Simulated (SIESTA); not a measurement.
Worked example: self-consistent single point of LiAlO2 (R-3m, 4 atoms in the cell) in SIESTA.

Level of theory: GGA PBEsol, numerical atomic orbitals TZP, PseudoDojo PBEsol standard norm-conserving potentials (rewritten from UPF to PSML) in SIESTA.

The change in words: lattice scaled by 0.98. Reference geometry:
```yaml
crystal:
  lattice:
    - [1.39661, 0.80634, 4.70567]
    - [-1.39661, 0.80634, 4.70567]
    - [0.00000, -1.61267, 4.70567]
  atoms:
    - { symbol: Li, position: [0.00000, 0.00000, 0.00000] }
    - { symbol: Al, position: [0.50000, 0.50000, 0.50000] }
    - { symbol: O, position: [0.23860, 0.23860, 0.23860] }
    - { symbol: O, position: [0.76140, 0.76140, 0.76140] }
```

Reference input (self-consistent single point, DFT, GGA PBEsol, numerical atomic orbitals TZP, PseudoDojo PBEsol standard norm-conserving potentials (rewritten from UPF to PSML)): XC.functional = GGA; XC.authors = PBEsol; potentials = PseudoDojo PBEsol standard; PAO.BasisSize = TZP; PAO.EnergyShift = 0.005 Ry; MeshCutoff = 400 Ry; kgrid.MonkhorstPack = 9 9 9; OccupationFunction = FD; ElectronicTemperature = 10 K; PAO.Polarization.NonPerturbative = true; MaxSCFIterations = 150; SCF.Mixer.Method = Pulay. This run's input differs from it in these lines:

```diff
@@ -11,7 +11,7 @@
 %endblock ChemicalSpeciesLabel
-LatticeConstant              4.974338 Ang
+LatticeConstant              4.874852 Ang
 %block LatticeVectors
-     0.280763993    0.162099158    0.945989195
-    -0.280763993    0.162099158    0.945989195
-     0.000000000   -0.324198315    0.945989195
+     0.280764011    0.162099075    0.945989130
+    -0.280764011    0.162099075    0.945989130
+     0.000000000   -0.324198355    0.945989130
 %endblock LatticeVectors
```

Output (repeated stretches shortened):

```
        iscf     Eharris(eV)        E_KS(eV)     FreeEng(eV)     dDmax    Ef(eV) dHmax(eV)
   scf:    1    -1138.948394    -1158.804695    -1158.804695  1.526592 -8.752831  5.722018
   scf:    2    -1161.612806    -1160.353621    -1160.353621  0.290091 -8.775939  2.899591
   scf:    3    -1161.152108    -1160.933959    -1160.933959  0.404193 -8.797384  0.125733
   scf:    4    -1160.938812    -1160.936913    -1160.936913  0.013793 -8.820562  0.115237
   scf:    5    -1160.935606    -1160.936686    -1160.936686  0.026165 -8.883334  0.077896
   scf:    6    -1160.937889    -1160.937445    -1160.937445  0.019313 -8.922712  0.010090
   scf:    7    -1160.937473    -1160.937461    -1160.937461  0.002308 -8.921875  0.003731
   scf:    8    -1160.937465    -1160.937464    -1160.937464  0.001344 -8.922130  0.000287
   scf:    9    -1160.937464    -1160.937464    -1160.937464  0.000054 -8.921988  0.000071
SCF Convergence by DM+H criterion
max |DM_out - DM_in|         :     0.0000537695
max |H_out - H_in|      (eV) :     0.0000707732
SCF cycle converged after 9 iterations

Using DM_out to compute the final energy and forces

siesta: E_KS(eV) =            -1160.9375

siesta: E_KS - E_eggbox =     -1160.9375

siesta: Atomic forces (eV/Ang):
     1    0.000000   -0.000000    0.000000
     2   -0.000000   -0.000000   -0.000000
     3    0.000000    0.000001    1.027797
     4    0.000000   -0.000001   -1.027797
   Tot    0.000000    0.000000   -0.000000
   Max    1.027797
   Res    0.419596    sqrt( Sum f_i^2 / 3N )
   Max    1.027797    constrained

Stress tensor Voigt[x,y,z,yz,xz,xy] (kbar):     -204.05     -204.05     -151.92       -0.00       -0.00        0.00
(Free)E + p*V (eV/cell)    -1157.4508
   [... lines left out ...]
siesta: FreeEng =     -1160.937464
   [... lines left out ...]
siesta:    -0.127356   -0.000000   -0.000000
siesta:     0.000000   -0.127356   -0.000000
siesta:    -0.000000   -0.000000   -0.094819

siesta: Cell volume =         29.925668 Ang**3

siesta: Pressure (static):
siesta:                Solid            Molecule  Units
siesta:           0.00126896          0.00217079  Ry/Bohr**3
siesta:           0.11651040          0.19931258  eV/Ang**3
siesta:         186.67023983        319.33396362  kBar
```

The run converged in 9 iterations. Against the reference run the free energy rises by 33.2 meV/atom, the pressure goes from 4.83 to 18.67 GPa, the largest force goes from 0.391 to 1.028 eV/Å and the gap on the mesh goes from 6.490 to 7.266 eV.

The starting cell comes from a database of computed structures (which also holds hypothetical and non-ambient phases and stackings), without a prior relaxation at this level. For this run, on top of that: lattice scaled by 0.98. Values carry the incompleteness of an atom-centred basis. With a pressure of about 19 GPa the cell is away from its equilibrium volume at this level. Forces in this geometry exceed 1 eV/Å.

Cost on one core of a shared machine: roughly 8 min.
